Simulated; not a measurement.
```yaml
crystal:
  lattice:
    - [3.00776, 0.00000, 0.00000]
    - [0.00000, 4.25361, 0.00000]
    - [0.00000, 0.00000, 11.93856]
  atoms:
    - { symbol: Al, position: [0.00000, 0.00000, 0.00000] }
    - { symbol: N, position: [0.00000, 0.50000, 0.00000] }
    - { symbol: Ti, position: [0.50000, 0.50000, 0.12746] }
    - { symbol: N, position: [0.50000, 0.00000, 0.11643] }
    - { symbol: Ti, position: [0.00000, 0.00000, 0.25176] }
    - { symbol: N, position: [0.00000, 0.50000, 0.24919] }
    - { symbol: Ti, position: [0.50000, 0.50000, 0.37151] }
    - { symbol: N, position: [0.50000, 0.00000, 0.37491] }
    - { symbol: Ti, position: [0.00000, 0.00000, 0.50000] }
    - { symbol: N, position: [0.00000, 0.50000, 0.50000] }
    - { symbol: Ti, position: [0.50000, 0.50000, 0.62849] }
    - { symbol: N, position: [0.50000, 0.00000, 0.62509] }
    - { symbol: Ti, position: [0.00000, 0.00000, 0.74824] }
    - { symbol: N, position: [0.00000, 0.50000, 0.75081] }
    - { symbol: Ti, position: [0.50000, 0.50000, 0.87254] }
    - { symbol: N, position: [0.50000, 0.00000, 0.88357] }
```

All values below come from PBE (plane waves to 420 eV, PAW). Spin–orbit coupling is left out; the runs are not spin-polarised. Its k-point mesh 12×9×3, Fermi–Dirac width 0.05 eV.

**Question.** This cell holds two materials in layers. Name them. How far is the material of the thinner layer strained, in plane and along the normal, when its bulk crystal is held on this in-plane lattice and left free to relax along the normal?

**Answer.** A (110) superlattice of 1 layers of AlN and 7 of TiN (both in the rock salt type), in-plane lattice that of MgO; the cell holds Al1N8Ti7 (AlN held in this type, which need not be the stable form).
| Quantity | Value |
|---|---|
| strain of bulk AlN held on this lattice, in plane and along the normal | +4.50 %, then -0.88 % |
